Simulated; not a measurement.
The parent structure is Ni in the fcc (Cu type) structure (space group Fm-3m, No. 225; ferromagnetic).

Space group Fm-3m (No. 225); a = b = c = 3.4798 Å, α = β = γ = 90.00°

| atom | site | symmetry | x | y | z |
|---|---|---|---|---|---|
| Ni | 4a | m-3m | 0.0000 | 0.0000 | 0.0000 |
(The calculation used a cell of 1 atom; values per cell refer to that cell.)

The other end (x = 1) is Cu in the fcc (Cu type) structure (space group Fm-3m, No. 225): 11.46 Å³/atom, gap zero.

Calculations: unnamed code, r2SCAN, PAW, cutoff 500 eV, no spin-orbit coupling, earlier PAW set.

For the base:

| Property | Result |
|---|---|
| Shortest interatomic distance | 2.461 Å |
| Magnetic state | ferromagnetic |

Now apply this change: a fraction x = 0.25 of the Ni sites is given to Cu, ordered in a cell of 4 atoms (starting symmetry Pmmm) and fully relaxed.

Tabulated Pauling electronegativity and covalent radius: Ni 1.91, 1.24 Å; Cu 1.90, 1.32 Å.

Starting cell:

```xyz
4
Lattice="0.0000 -1.7526 -1.7526 -3.5051 0.0000 0.0000 0.0000 3.5051 -3.5051" Properties=species:S:1:pos:R:3 pbc="T T T"
Cu     0.0000     0.0000     0.0000
Ni    -1.7526     1.7526    -3.5051
Ni     0.0000     1.7526    -1.7526
Ni    -1.7526     0.0000    -1.7526
```

Question: What does the calculation give for the deviation of the volume from the linear, mixing energy, shortest interatomic distance and magnetic state after the change?

Answer: The deviation of the volume from the linear (Vegard-type) interpolation amounts to -0.3 %; the mixing energy comes out as +0.04 eV/atom (to 0.01 eV only: unlike meshes or grids); the shortest interatomic distance shrinks by 0.025 Å, from 2.461 Å to 2.436 Å; the magnetic state stays ferromagnetic.

Other magnetic orders, which the real material may have, were not ruled out. These are small ordered cells, not random alloys; other orderings at the same x differ. Whether these cells are dynamically stable was not tested. Spin-polarised in the final run: CuNi3 and base; the other runs are not.
